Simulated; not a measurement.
# Worked example: self-consistent single point of a (100) slab of ZrB2 (cut from a parent of space group no. 191; 9 atoms in the cell) in the unnamed code

Method: PBE (plane waves, PAW; the unnamed code).

Input:

Unnamed-code input:
```yaml
crystal:
  lattice:
    - [3.18585000, 0.00000000, 0.00000000]
    - [0.00000000, 3.54765000, 0.00000000]
    - [0.00000000, 0.00000000, 21.35739400]
  atoms:
    - { symbol: Zr, position: [0.25000000, 0.00000000, 0.37081800] }
    - { symbol: B, position: [0.75000000, 0.50000000, 0.32775500] }
    - { symbol: B, position: [0.75000000, 0.50000000, 0.41388000] }
    - { symbol: Zr, position: [0.75000000, 0.00000000, 0.50000000] }
    - { symbol: B, position: [0.25000000, 0.50000000, 0.45693800] }
    - { symbol: B, position: [0.25000000, 0.50000000, 0.54306200] }
    - { symbol: Zr, position: [0.25000000, 0.00000000, 0.62918200] }
    - { symbol: B, position: [0.75000000, 0.50000000, 0.58612500] }
    - { symbol: B, position: [0.75000000, 0.50000000, 0.67224500] }
basis:
  ecutwfc: 30.9 Ry
kpoints:
  mp_grid: { grid: [9, 9, 1] }
hamiltonian:
  xc: pbe
  pseudopotentials: { kind: paw }
scf:
  occupations: { method: fermi_dirac, width: 0.0073 Ry }
output:
  forces: true
  eigenvalues: true
  stress: true
```

The program printed (abridged):

```
WARN the atoms were moved onto the symmetric positions of the space group found under crystal.symmetry.tolerance 1.0e-5 (fractional …
WARN dft: RAYON_NUM_THREADS=1 ignored (pool sized by the plan → 1); use --threads N
Pseudopotentials: kind: paw
Pseudopotential: Zr, paw, valence charge 12
Pseudopotential: B, paw, valence charge 3
Crystal: 9 atoms, lattice volume = 241.387 Å³
Basis set: ecut = 420.4159175005146 eV, 4667 PW (Γ), exchange–correlation on 48×48×288 points (8 copies of the dense FFT grid, shifted against one another)
Bands: 36, of which v1, the nominal top of the filled ones, is band 27 counted from 1 (26 counted from 0)
Symmetry: 8 space group operations
Space group: Pmmm (ITA 47), of the structure as read, at distance tolerance 6.2e-5 Å
k-points: 25 of 81
Initial density: superposition of atomic densities (neutral atoms: chi_scale 0, normalization atom), corrected by the library's trained network
Initial wavefunctions: pseudopotential atomic-orbital guess
Eigensolver: davidson
Functional: x = pbe(κ = 0.804, μ = 0.2195149727645171), c = pbe(β = 0.06672455060314922)
SCF iter   1: F=—  HF=-13489.978230 eV  |F-HF|=—  |Δ(HF+E_count)|=         —  Δρ=5.11e-3  dr2=5.10e-1  ethr=1.77e-3  ⟨swp⟩=7.8  Hψ=4637  notcnv=0  defer=1
all-band conjugate gradients solve this SCF's bands
preconditioner: auto → LDOS
SCF iter   2: F=—  HF=-13489.937828 eV  |F-HF|=—  |Δ(HF+E_count)|=   4.04e-2  Δρ=2.00e-3  dr2=2.32e-2  ethr=9.44e-4  ⟨swp⟩=2.2  Hψ=1332  notcnv=0  defer=8
SCF iter   3: F=—  HF=-13489.936908 eV  |F-HF|=—  |Δ(HF+E_count)|=   9.20e-4  Δρ=3.98e-4  dr2=6.62e-4  ethr=4.29e-5  ⟨swp⟩=2.1  Hψ=1261  notcnv=0  defer=8
SCF iter   4: F=—  HF=-13489.936883 eV  |F-HF|=—  |Δ(HF+E_count)|=   2.42e-5  Δρ=7.84e-5  dr2=2.75e-5  ethr=1.23e-6  ⟨swp⟩=2.8  Hψ=1610  notcnv=0  defer=8
SCF iter   5: F=—  HF=-13489.937087 eV  |F-HF|=—  |Δ(HF+E_count)|=   2.04e-4  Δρ=1.91e-5  dr2=1.04e-6  ethr=5.09e-8  ⟨swp⟩=2.2  Hψ=1480  notcnv=0  defer=7
SCF iter   6: F=—  HF=-13489.937088 eV  |F-HF|=—  |Δ(HF+E_count)|=   6.42e-7  Δρ=6.31e-6  dr2=2.18e-7  ethr=1.85e-10  ⟨swp⟩=12.8  Hψ=5280  notcnv=0
SCF iter   7: F=-13489.937088 eV  HF=-13489.937088 eV  |F-HF|=1.53e-8  |Δ(HF+E_count)|=   9.02e-8  Δρ=1.80e-6  dr2=8.62e-9  ethr=1.85e-10  ⟨swp⟩=5.2  Hψ=3336  notcnv=0
SCF 1 converged in 7 iterations: F = -13489.937088 eV  dr2 = 8.62e-9
SCF converged after 7 iterations
Free energy (F): -13489.937088 eV
Harris-Foulkes:  -13489.937088 eV  (|F-HF|=1.53e-8)
Internal energy: -13489.839107 eV  (E = F + TS)
E sigma→0 (E₀):  -13489.888097 eV
Entropy (-TS):   -0.097981 eV (-10.887 meV/atom)
Fermi energy:    2.607151 eV
--- Per-component energies (eV) ---
  E_band       = -756.823934
  E_kinetic    = 1280.884643
  E_local      = -33413.114815  (includes V_loc(G=0)·N_el)
  E_nonlocal   = 305.015635
  E_hartree    = 16062.992887
  E_xc         = -676.678605
  E_vxc        = -800.365366  (∫ρ·V_xc dr)
  E_paw        = -9332.024840  (= ΣΔE_a)
  E_vpaw       = -255.236934  (= ΣTr[D̂ρ^β])
  E_aug_tail   = 0.000051  (compensation charges beyond the density's cutoff)
  E_ewald      = 12283.085938
  E_smearing   = -0.097981  (= −TS)
  E_closure    = 0.000000  (closes the sum)
  Σ components = -13489.937088   (vs F -13489.937088, Δ=0.00e0)
--- Forces (eV/Å), atoms counted from 1 ---
  atom   1  Zr     0.00000000     0.00000000    -1.76115446
  atom   2  B      0.00000000     0.00000000     1.79175784
  atom   3  B      0.00000000     0.00000000    -0.13355579
  atom   4  Zr     0.00000000     0.00000000     0.00000000
  atom   5  B      0.00000000     0.00000000    -0.06316482
  atom   6  B      0.00000000     0.00000000     0.06316482
  atom   7  Zr     0.00000000     0.00000000     1.76115446
  atom   8  B      0.00000000     0.00000000     0.13355579
  atom   9  B      0.00000000     0.00000000    -1.79175784
  max |Σ_I F_I| component: 6.31e-30 eV/Å
--- Stress (GPa, compression-positive) ---
       -3.633732       0.000000       0.000000
        0.000000      -4.397807       0.000000
        0.000000       0.000000      -1.895881
  P = ⅓ Tr σ = -3.3091 GPa (-33.091 kbar)
  The stress holds the Pulay correction. Without it, at fixed plane waves, as pw.x and ABINIT print it: P = -3.3763 GPa
--- Band table (eV; the first three rows and the last of 25) ---
  k-point 0: bands = ["-45.8303", "-45.7890", "-45.7524", "-24.2706", "-23.9581", "-23.9511", "-23.8115", "-23.7878", "-23.6474", "-23.6386", "-23.5534", "-23.4976", "-9.2990", "-7.9668", "-6.2813", "-3.9651", "-1.8692", "-0.6769", "0.0012", [...]
  k-point 1: bands = ["-45.8282", "-45.7871", "-45.7505", "-24.2648", "-23.9987", "-23.9457", "-23.8456", "-23.8204", "-23.6436", "-23.6356", "-23.5501", "-23.4947", "-9.1424", "-7.8656", "-6.1198", "-4.0781", "-1.9273", "-0.6216", "-0.6028", [...]
  k-point 2: bands = ["-45.8231", "-45.7823", "-45.7457", "-24.2500", "-24.0958", "-23.9359", "-23.9309", "-23.9018", "-23.6337", "-23.6281", "-23.5418", "-23.4873", "-8.7183", "-7.6261", "-5.6772", "-4.2502", "-2.1971", "-1.3618", "-0.7310", [...]
  k-point 24: bands = ["-45.7302", "-45.7220", "-45.7165", "-24.2444", "-24.2069", "-24.1268", "-24.0922", "-23.9798", "-23.9785", "-23.8636", "-23.7434", "-23.7216", "-6.9588", "-6.4955", "-6.2239", "-4.2269", "-3.0187", "-2.9207", "-1.7048", [...]
```

The run converged in 7 iterations.

The starting cell has typed, rounded lattice constants, without a prior relaxation at this level. The slab is cut from that crystal, and its faces are unrelaxed. Its lattice was rescaled by up to half a per cent. Spin polarisation is off, though cut faces can carry moments; the slab shows no gap. Forces in this geometry exceed 1 eV/Å.
